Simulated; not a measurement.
**(AlP)8/(GaP)10 zinc blende (111) superlattice on AlP**

A (111) superlattice of 8 double layers of AlP and 10 of GaP (both in the zinc blende type), in-plane lattice that of AlP; the cell holds Al8P18Ga10. Offsets are the edge of GaP less that of AlP.

Values marked by level come from PBE (plane waves to 420 eV, PAW); HSE06 (plane waves to 420 eV, PAW). Geometries and values that name no level are of the first. Spin–orbit coupling is left out; PBE gaps are too small against experiment. Its k-point mesh 9×9×1, Fermi–Dirac width 0.01 eV. HSE06 ran on meshes of its own (6×6×2); its edges and gaps are taken over the mesh and over extra points off it, mostly where PBE has its edges.

```
Item                                                                              Value
------------------------------------------------------------------  -------------------
period                                                                          57.22 Å
in-plane lattice vector                                                         3.895 Å
PBE gap of the superlattice over the mesh and listed points off it              1.27 eV
valence offset, GaP less AlP (PBE)                                             +0.48 eV
conduction offset, GaP less AlP (PBE)                                          +0.42 eV
alignment (PBE)                                                     type II (staggered)
valence offset, GaP less AlP (HSE06 edges on the PBE line-up)                  +0.53 eV
conduction offset, GaP less AlP (HSE06 edges on the PBE line-up)               +0.56 eV
alignment (HSE06 edges on the PBE line-up)                          type II (staggered)
```

```
CELL_PARAMETERS angstrom
      3.89495     0.00000     0.00000
     -1.94747     3.37312     0.00000
      0.00000     0.00000    57.21874
ATOMIC_POSITIONS crystal
  Al 0.00000 0.00000 0.99995
  P  0.00000 0.00000 0.04164
  Al 0.33333 0.66667 0.05553
  P  0.33333 0.66667 0.09722
  Al 0.66667 0.33333 0.11110
  P  0.66667 0.33333 0.15278
  Al 0.00000 0.00000 0.16667
  P  0.00000 0.00000 0.20835
  Al 0.33333 0.66667 0.22223
  P  0.33333 0.66667 0.26391
  Al 0.66667 0.33333 0.27780
  P  0.66667 0.33333 0.31948
  Al 0.00000 0.00000 0.33337
  P  0.00000 0.00000 0.37506
  Al 0.33333 0.66667 0.38889
  P  0.33333 0.66667 0.43052
  Ga 0.66667 0.33333 0.44450
  P  0.66667 0.33333 0.48615
  Ga 0.00000 0.00000 0.50001
  P  0.00000 0.00000 0.54168
  Ga 0.33333 0.66667 0.55556
  P  0.33333 0.66667 0.59723
  Ga 0.66667 0.33333 0.61111
  P  0.66667 0.33333 0.65278
  Ga 0.00000 0.00000 0.66666
  P  0.00000 0.00000 0.70833
  Ga 0.33333 0.66667 0.72221
  P  0.33333 0.66667 0.76388
  Ga 0.66667 0.33333 0.77775
  P  0.66667 0.33333 0.81943
  Ga 0.00000 0.00000 0.83330
  P  0.00000 0.00000 0.87497
  Ga 0.33333 0.66667 0.88884
  P  0.33333 0.66667 0.93051
  Ga 0.66667 0.33333 0.94443
  P  0.66667 0.33333 0.98617
```
